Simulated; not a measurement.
**rock-salt HfN (1 1 0) on Hf3N4 (1 1 0) (film strained to the substrate, started from cuts of the bulks and a machine-learned relaxation; slabs Hf16N20 and Hf12N12, which can lie off the formulas)**

A periodic stack without vacuum, rock-salt HfN (1 1 0) on Hf3N4 (1 1 0) (film strained to the substrate, started from cuts of the bulks and a machine-learned relaxation; slabs Hf16N20 and Hf12N12, which can lie off the formulas): substrate slab Hf16N20, film Hf12N12, surface cells [[-1, -1], [1, 0]] and [[-1, 1], [-1, -1]], film strained by +4.7 and +4.7 %, outermost planes Hf/Hf and HfN/HfN as cut, which need not be the usual terminations and can put a slab off its formula.

The start was prepared with a machine-learned potential, and the result is one local minimum, with the in-plane cell held and forces under 0.04 eV/Å; the film can end far from its bulk form.

Computed with PBE (plane waves to 420 eV, PAW). Spin–orbit coupling is left out; the runs are not spin-polarised; PBE gaps are too small against experiment. Its k-point mesh 5×5×1, Fermi–Dirac width 0.05 eV.

```
Item                                                                                        Value
--------------------------------------------------------------------------------  ---------------
interface area                                                                            32.1 Å²
period                                                                                    23.55 Å
heights between the nearest atoms of the two slabs at the two interfaces          1.55 and 1.39 Å
Hf–Hf contacts across the interfaces within 1.22 times the sum of covalent radii  19, mean 3.52 Å
Hf–N contacts across the interfaces within 1.22 times the sum of covalent radii    8, mean 2.36 Å
```

```xyz
60
Lattice="5.8291 -0.0020 -0.1918 1.9429 5.4970 -0.1934 -2.0684 -1.5221 23.6769" Properties=species:S:1:pos:R:3 pbc="T T T"
Hf     1.7939     0.7910     3.9460
Hf     5.5399     1.5745     1.3527
Hf     6.5154     4.4834     2.5244
Hf     4.8433     0.9975     5.1595
Hf     3.4608     3.2619     3.0927
Hf     2.1182    -0.6009     0.3944
Hf     5.9325     3.7444     8.5124
Hf     3.9646     4.3073     6.1137
Hf     2.9693     1.5793     7.5681
Hf     3.1183     3.7375     9.7960
Hf     5.9523     0.5716     7.9776
Hf     6.9374     3.2943     5.5425
Hf     5.9392     1.6975    10.8689
Hf     7.0530     4.5656    11.7540
Hf     4.1279     3.3237    12.7645
Hf     2.8960     0.6810    10.7015
N      4.9170     3.5473     1.5185
N      1.5031     2.5053     2.6292
N      3.0596     2.3047     5.1325
N      5.0580     4.5103     4.2129
N      0.8179    -0.2401     2.0943
N      4.3043     1.2149     2.9736
N      2.1416     4.7458     4.4475
N      3.9319     0.6262     0.1458
N      1.2528     0.8824     6.3391
N      4.1379    -0.1510     6.8547
N      5.2436    -0.3854     9.7872
N      1.4109     2.0135     9.3284
N      5.1867     2.5993     6.7577
N      2.2804    -0.3811     8.7711
N      4.3200     1.9858     9.2372
N      2.2653     3.7032     7.4781
N      5.2250     3.8163    10.8997
N      2.1791     2.6838    11.8520
N      1.2615    -0.1311    11.7095
N      4.3858     1.0846    12.2954
Hf     4.5205     3.1478    15.9556
Hf     0.8061     0.4542    16.0192
Hf     3.7362     0.4833    14.3922
Hf     1.4940     3.1304    14.5607
Hf     0.8331     0.5202    19.2812
Hf     4.7628     3.2691    19.1029
Hf     1.7810     3.2335    17.5987
Hf     3.7050     0.4676    17.6020
Hf     4.7758     3.3715    22.1512
Hf     0.9706     0.5305    22.3876
Hf     3.8637     0.6101    20.8430
Hf     1.8107     3.2654    20.6917
N     -0.2661     1.8882    14.7428
N      3.6786     4.5208    14.4934
N      2.6747     1.7647    16.0217
N      0.7431     4.5934    16.0228
N      1.7535    -0.8659    17.7025
N     -0.1659     1.8422    17.7207
N     -1.1165    -0.8288    19.3647
N      2.7835     1.8618    19.1737
N     -0.0559     1.9070    20.8393
N      1.8975    -0.7908    20.8580
N      2.8810     2.0392    22.2265
N     -0.9532    -0.7756    22.5166
```
